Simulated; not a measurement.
Results of PBEsol (PAW) for CrGe₂ (model structure, from the AlB2 type, P6/mmm, No. 191).

Numerical settings: plane-wave cutoff 500 eV, 12×12×8 k mesh (along the axes of the cell as run), Fermi–Dirac smearing 0.05 eV, spin-polarised with parallel moments, scalar-relativistic PAW data made under PBE.

Cell (relaxed at this level):

```yaml
crystal:
  lattice:
    - [4.49627, 0.00000, 0.00000]
    - [-2.24813, 3.89388, 0.00000]
    - [0.00000, 0.00000, 2.59195]
  atoms:
    - { symbol: Cr, position: [0.00000, 0.00000, 0.00000] }
    - { symbol: Ge, position: [0.33333, 0.66667, 0.50000] }
    - { symbol: Ge, position: [0.66667, 0.33333, 0.50000] }
```

Problem. Estimate the magnetic moment (largest site, within a sphere) that the calculation returns.

Solution. 
- magnetic moment (largest site, within a sphere) = 2.06 μB

The run finds no gap.

Note: the magnetic order was assumed, not searched for or taken from measurement; the cell keeps the symmetry of its start, so it can be a saddle point.

Moments are spin moments.

Computed values are for the static lattice.

A model structure was made by putting elements into a prototype or built by hand; it is no filed structure, need not be a known phase, and can be a saddle point held by its symmetry.
